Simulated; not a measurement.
```
Cu
1.0
    2.56305     0.00000     0.00000
   -1.28153     2.21967     0.00000
    0.00000     0.00000    31.55467
Cu
15
Direct
  0.00000   0.00000   0.00011
  0.66667   0.33333   0.06667
  0.33333   0.66667   0.13323
  0.66667   0.33333   0.19998
  0.33333   0.66667   0.26668
  0.66667   0.33333   0.33344
  0.33333   0.66667   0.40000
  0.00000   0.00000   0.46656
  0.33333   0.66667   0.53332
  0.00000   0.00000   0.60002
  0.33333   0.66667   0.66677
  0.00000   0.00000   0.73333
  0.66667   0.33333   0.79989
  0.00000   0.00000   0.86665
  0.66667   0.33333   0.93335
```

These are PBE (plane waves to 420 eV, PAW) values and carry that method's errors. Scalar-relativistic, without spin–orbit coupling. Its k-point mesh 27×27×3, Fermi–Dirac width 0.1 eV.

Task: Which polytype is this, and how does it compare with the cubic form?

Result: Cu 15R (hchhh), stacking ACBCBCBABABACAC, hexagonality 80 %, space group R-3m (a stacking that need not occur in nature); +7 meV/atom against 3C, layer spacing over a = 0.8208 (ideal 0.8165).
